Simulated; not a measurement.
Take BAs in the zinc blende structure (space group F-43m, No. 216) as the base.

```yaml
crystal:
  lattice:
    - [0.00000, 2.40463, 2.40463]
    - [2.40463, 0.00000, 2.40463]
    - [2.40463, 2.40463, 0.00000]
  atoms:
    - { symbol: B, position: [0.00000, 0.00000, 0.00000] }
    - { symbol: As, position: [0.25000, 0.25000, 0.25000] }
```

Cartesian axes are those of the cell as printed.

Computed with PBE, no SOC.

Strains are applied to the cell and any free atomic positions relax; under biaxial strain the out-of-plane vector relaxes too.

One change was made to it. Results:

The valence-band top at Γ (three highest levels, from the VBM) goes from 0.00, 0.00, 0.00 eV to 0.00, -0.20, -0.20 eV; the smallest direct gap decreases by 0.255 eV, from 3.26 eV to 3.00 eV.

Q: Name the change that was made.
(A) biaxial strain −2.50 %, plane normal [001], relaxed out of plane
(B) biaxial strain +1.50 %, plane normal [001], relaxed out of plane
(C) biaxial strain +2.50 %, plane normal [001], relaxed out of plane
(D) biaxial strain −2.00 %, plane normal [001], relaxed out of plane

A: B, biaxial strain +1.50 %, plane normal [001], relaxed out of plane. For comparison, the valence-band top at Γ in the other runs: biaxial strain +2.50 %, plane normal [001], relaxed out of plane gives 0.00, -0.33, -0.33 eV; biaxial strain −2.00 %, plane normal [001], relaxed out of plane gives 0.00, 0.00, -0.30 eV; biaxial strain −2.50 %, plane normal [001], relaxed out of plane gives 0.00, 0.00, -0.38 eV.

Stability against distortions was not tested.
